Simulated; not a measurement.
Consider the energy of configuration A over configuration B. The value is E(A) − E(B).

Cell A: a slab of Cu (fcc, Fm-3m) cut along (111), 21 atoms, hexagonal cell of 5.13 Å (22.8 Å²), symmetry P3m1 within 0.02 Å, 10.2 Å thick under 16 Å of vacuum, in-plane vectors held at the crystal's; planes from bottom to top: Cu4 × 5 | F, its two faces unlike (dipole correction applied); added, foreign or displaced atoms, above the top plane: F bound to 1 Cu at 1.83 Å; spin state with PBE: run without spin, k-point mesh 11×11×1.
```
Cu20F
1.0
    5.13214     0.00000     0.00000
    2.56607     4.44457     0.00000
    0.00000     0.00000    26.25197
Cu F
20 1
Direct
  0.83324   0.33352   0.30594
  0.33333   0.33333   0.30597
  0.83324   0.83324   0.30594
  0.33352   0.83324   0.30594
  0.00000   0.00000   0.38512
  0.50013   0.99973   0.38501
  0.99973   0.50013   0.38501
  0.50013   0.50013   0.38501
  0.16695   0.16695   0.46438
  0.66609   0.16695   0.46438
  0.16695   0.66609   0.46438
  0.66667   0.66667   0.46476
  0.83429   0.33142   0.54413
  0.33333   0.33333   0.54387
  0.83429   0.83429   0.54413
  0.33142   0.83429   0.54413
  0.00000   0.00000   0.62433
  0.49996   0.00007   0.62199
  0.00007   0.49996   0.62199
  0.49996   0.49996   0.62199
  0.00000   0.00000   0.69406
```

Cell B: a slab of Cu (fcc, Fm-3m) cut along (111), 21 atoms, hexagonal cell of 5.13 Å (22.8 Å²), symmetry P3m1 within 0.02 Å, 9.8 Å thick under 16 Å of vacuum, in-plane vectors held at the crystal's; planes from bottom to top: Cu4 × 5 | F, its two faces unlike (dipole correction applied); added, foreign or displaced atoms, above the top plane: F bound to 3 Cu at 2.09 Å; spin state with PBE: run without spin, k-point mesh 11×11×1.
```
CELL_PARAMETERS angstrom
      5.13214     0.00000     0.00000
      2.56607     4.44457     0.00000
      0.00000     0.00000    25.52380
ATOMIC_POSITIONS crystal
  Cu 0.83312 0.33344 0.31401
  Cu 0.33344 0.33344 0.31401
  Cu 0.83333 0.83333 0.31412
  Cu 0.33344 0.83312 0.31401
  Cu 0.00005 0.00005 0.39530
  Cu 0.49990 0.00005 0.39530
  Cu 0.00005 0.49990 0.39530
  Cu 0.50000 0.50000 0.39563
  Cu 0.16667 0.16667 0.47677
  Cu 0.66741 0.16517 0.47718
  Cu 0.16517 0.66741 0.47718
  Cu 0.66741 0.66741 0.47718
  Cu 0.83550 0.33225 0.55826
  Cu 0.33225 0.33225 0.55826
  Cu 0.83333 0.83333 0.56117
  Cu 0.33225 0.83550 0.55826
  Cu 0.99633 0.99633 0.64095
  Cu 0.50734 0.99633 0.64095
  Cu 0.99633 0.50734 0.64095
  Cu 0.50000 0.50000 0.63635
  F  0.16667 0.16667 0.69761
```

All numbers come from an electronic-structure code, plane waves with PAW, its PAW set soft_1, cutoff 420 eV. The structures are at rest with PBE, within the held lattices. Neutral cells; Fermi-Dirac smearing of at most 0.10 eV in the solids, energies taken to zero width. Larger cells are relaxed from a start prepared with the learned potential CHGNet till forces fall under 0.03 eV/Å, which some starts already meet. A dispersion term (D3(BJ), or D4 for r2SCAN) was computed beside these levels and is taken off wherever the name lacks it. Space groups of crystals are read within 0.01 Å. No zero-point or thermal terms. The structures are the rest points that the relaxations reached, not proven lowest. No Hubbard U is applied. Values are for these cell sizes. Cell A has symmetry P3m1 within 0.02 Å and got no random move, so less symmetric positions, which may lie lower, weren't tried. Cell B has symmetry P3m1 within 0.02 Å and got no random move, so less symmetric positions, which may lie lower, weren't tried.

Q: What value does PBE give?

A: 0.45 eV for A less B, so B lies lower.
